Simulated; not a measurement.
Subject: the energy of one form of GaN over another. The value is E(A) − E(B), in meV per atom.

A: GaN (zinc blende, F-43m), 2 atoms in the cell, k-point mesh 14×14×14 on the run's own vectors.
GaN is modelled in the cubic space group F-43m (No. 216), the zinc blende structure, Pearson symbol cF8. Cell: a = 4.5485 Å, b = 4.5485 Å, c = 4.5485 Å, α = 90.00°, β = 90.00°, γ = 90.00°. Ga on 4a is coordinated by 4 N at 1.970 Å (tetrahedral). N on 4d sees 4 Ga at 1.970 Å (tetrahedral). (Neighbours: up to the widest gap in distance over summed covalent radii, below 1.35, at either atom; cation-cation and far metal-metal contacts left out.)
(The calculation used a cell of 2 atoms; values per cell refer to that cell.)

B: GaN (wurtzite, P6₃mc), 4 atoms in the cell, k-point mesh 12×12×8 on the run's own vectors.
```yaml
crystal:
  lattice:
    - [3.21838, 0.00000, 0.00000]
    - [-1.60919, 2.78720, 0.00000]
    - [0.00000, 0.00000, 5.24313]
  atoms:
    - { symbol: Ga, position: [0.33333, 0.66667, 0.99987] }
    - { symbol: N, position: [0.66667, 0.33333, 0.12313] }
    - { symbol: Ga, position: [0.66667, 0.33333, 0.49987] }
    - { symbol: N, position: [0.33333, 0.66667, 0.62313] }
```

Plane-wave PAW calculations with the program, its default PAW set, cutoff 420 eV, 500 eV for r2SCAN. The structures are at rest with PBE; other levels are single points on them. HSE06 runs on coarser k-point meshes, mended by the PBE difference between the two meshes. Neutral cells; Fermi-Dirac smearing of at most 0.05 eV in the solids, energies taken to zero width. The lattices are those relaxed with PBE, so at other levels the solids can be strained, which adds to the spread. A dispersion term (D3(BJ), or D4 for r2SCAN) was computed beside these levels and is taken off wherever the name lacks it. Static lattices, no vibrational contributions.

### Question
Predict the value from HSE06.

### Answer
10 meV/atom for A less B, so GaN (wurtzite, P6₃mc) (B) lies lower.

### Question
Give the value from r2SCAN and say how far it parts from HSE06.

### Answer
```json
[
 {"Method": "r2SCAN", "value (meV/atom)": "7", "less HSE06": "-3"}
]
```

These two levels part by 3 meV/atom, from r2SCAN (7) to HSE06 (10).
